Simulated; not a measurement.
## TiAl3 with two functionals, tensor shear ε_yz = +0.18 %

Take TiAl3 (space group I4/mmm, No. 139; a = 3.8483 Å, c = 8.6128 Å; relaxed with 0.1 eV smearing) as the base. Axes: x, y, z lie along a, b, c of the conventional cell.

(Cell as relaxed with PBE.)

Levels (PAW): PBE (420 eV, no SOC); r2SCAN (500 eV, no spin-orbit coupling).

Each level relaxes its own structure.

| base | PBE | r2SCAN |
|---|---|---|
| volume per atom | 15.94 Å³ | 15.65 Å³ |
| lattice parameter a | 384.8 pm | 382.6 pm |
| band gap | zero | zero |

One thing is altered: tensor shear ε_yz = +0.18 % (engineering shear γ = 0.0036); the atoms relax in the strained cell.

```json
[
 {"quantity": "stress (xx, yy, zz, yz, xz, xy; compression positive)", "PBE": "(0.0, 0.0, 0.0, -0.3, 0.0, 0.0) GPa", "r2SCAN": "(0.0, 0.0, 0.0, -0.4, 0.0, 0.0) GPa"},
 {"quantity": "shortest interatomic distance", "PBE": "272.0 pm", "r2SCAN": "270.5 pm"}
]
```

PBE's shortest interatomic distance lies 1.55 pm above r2SCAN's (0.6 %). Neither level is exact; r2SCAN is the comparison here, not a measurement.

No phonon test of stability was made. The final runs are not spin-polarised.
